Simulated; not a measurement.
The parent structure is Mo in the bcc (W type) structure (space group Im-3m, No. 229; a = 3.1611 Å; relaxed with 0.1 eV smearing). Axes: x, y, z lie along the cube axes.

Level of theory: PBE (plane waves to 420 eV, PAW, no spin-orbit coupling).

Base values:

| Property | Value |
|---|---|
| Pressure | 0.0 GPa |

Perturbation: biaxial strain −3.00 %, plane normal [001], relaxed out of plane (Cartesian); in-plane vectors clamped, the third vector and the atoms free.

Q: What does the calculation give for the energy relative to the base after the change?

A: The energy grows by 47 meV/atom.

Q: What does the calculation give for the pressure after the change?

A: The pressure (mean of the normal stresses, compression positive) goes from zero to 10.9 GPa.

Q: What happens to the out-of-plane strain?

A: The out-of-plane strain is +2.35 %.

Stability against distortions was not tested. All final runs are without spin polarisation.

The program is a quantum-chemistry and plane-wave code.
